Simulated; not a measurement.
# Effect of tensor shear ε_xy = +1.43 % on PbS

The parent structure is PbS in the rock salt structure (space group Fm-3m, No. 225; a = 5.9027 Å). Axes: x, y, z lie along the cube axes.

Now apply this change: tensor shear ε_xy = +1.43 % (engineering shear γ = 0.0286), atoms relaxed at fixed cell.

Level of theory: plane-wave PAW DFT at the PBEsol level (unnamed code 420 eV), no spin-orbit coupling. Γ-centred 10×10×10 mesh, Fermi–Dirac width 0.05 eV.

The volume per atom hardly moves (25.71 Å³ against 25.70 Å³) and the space group changes from Fm-3m (No. 225) to Immm (No. 71). The shortest interatomic distance remains 295.1 pm and the energy rises by 1.3 meV/atom. The pressure (mean of the normal stresses, compression positive) is nearly the same (0.00 GPa against -0.01 GPa) and the band gap shrinks by 0.14 eV to 0.05 eV. The gap character amounts to indirect, S → R and the smallest direct gap falls by 0.02 eV to 0.17 eV. The valley order (the lowest conduction-band minima on the path, energy above the VBM, named in the base's zone) changes from L along ⟨111⟩ 0.19 eV; a point along ⟨110⟩, about 0.7 Å⁻¹ from Γ 1.14 eV to L along [1-11] 0.05 eV; L along [111] 0.20 eV; a point along [1-10], about 0.6 Å⁻¹ from Γ 1.02 eV; a point along [110], about 0.6 Å⁻¹ from Γ 1.27 eV and the stress (xx, yy, zz, yz, xz, xy; compression positive) comes out as (0.00, 0.00, -0.03, 0.00, 0.00, -0.55) GPa.

Final structure:

```
CELL_PARAMETERS angstrom
      0.04220     2.95134     2.95134
      2.95134     0.04220     2.95134
      2.99354     2.99354     0.00000
ATOMIC_POSITIONS crystal
  Pb 0.00000 0.00000 0.00000
  S  0.50000 0.50000 0.50000
```

Cost of the whole job for the changed cell (relaxation, final SCF and bands): roughly 16 core-seconds.

Spin-orbit coupling, missing from the scalar runs, can matter with Pb. The cells carry an imposed strain or load. No phonon test of stability was made. The zero or small gap of PbS can change with the level of theory. Labels are those of the standard path for the cell's own space group.
